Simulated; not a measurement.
Band offsets of GaAs less AlAs at a (001) junction, both in the zinc blende type on the lattice of InP, plain interfaces, from a 6/6 superlattice relaxed at PBE. Every level ran on that geometry; hybrids on coarser meshes.

Levels used, each named beside its values: PBE (plane waves to 420 eV, PAW); HSE06 (plane waves to 420 eV, PAW); HSE06 with spin-orbit coupling (plane waves to 420 eV, PAW). Geometries and values that name no level are of the first. Values not marked SOC have no spin–orbit coupling; PBE gaps are too small against experiment. Its k-point mesh 7×7×1, Fermi–Dirac width 0.01 eV. HSE06 ran on meshes of its own (5×5×4, 4×4×1, 4×4×3); its edges and gaps are taken over the mesh and over extra points off it, mostly where PBE has its edges.

```tsv
level	valence offset (eV)	conduction offset (eV)	alignment
HSE06	+0.49	-0.85	–
HSE06+SOC	+0.50	-0.84	type I
```

Q: Why is there no PBE row?

A: PBE closes the gap, or all but closes it, in a layer or in the superlattice, so band counts don't tell its edges and its line-up can't be trusted.
